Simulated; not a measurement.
Formation energy of the bound charge states of Nb_Al in metastable zinc-blende AlN (start: the Al site; 64-site cell, 2×2×2 shifted sampling) against the Fermi level, N-rich (Δμ(Al) = -2.69 eV, Δμ(Nb) = -1.91 eV, bounded by rock-salt NbN; only phases computed here count, gases as isolated molecules at 0 K). Calculation: PBE, PAW (plane waves to 420 eV).

Set-up: 64-site cell; 2×2×2 shifted k-points; host gap 3.31 eV; charged states image-corrected; corrections pass 1 eV, so highly charged states may be off by several tenths; flagged in the runs: a doubtful potential alignment.

Left out: charge −1 (carrier in host band states).

| E_F − E_VBM (eV) | q = +2 | q = +1 | q = 0 |
|---|---|---|---|
| 0.00 | -1.92 | 0.45 | 3.46 |
| 0.41 | -1.10 | 0.87 | 3.46 |
| 0.83 | -0.27 | 1.28 | 3.46 |
| 1.24 | 0.56 | 1.70 | 3.46 |
| 1.66 | 1.39 | 2.11 | 3.46 |
| 2.07 | 2.22 | 2.52 | 3.46 |
| 2.48 | 3.04 | 2.94 | 3.46 |
| 2.90 | 3.87 | 3.35 | 3.46 |
| 3.31 | 4.70 | 3.77 | 3.46 |

Crossings of the lowest lines: (+2/+1) at 2.38 eV; (+1/0) at 3.00 eV.
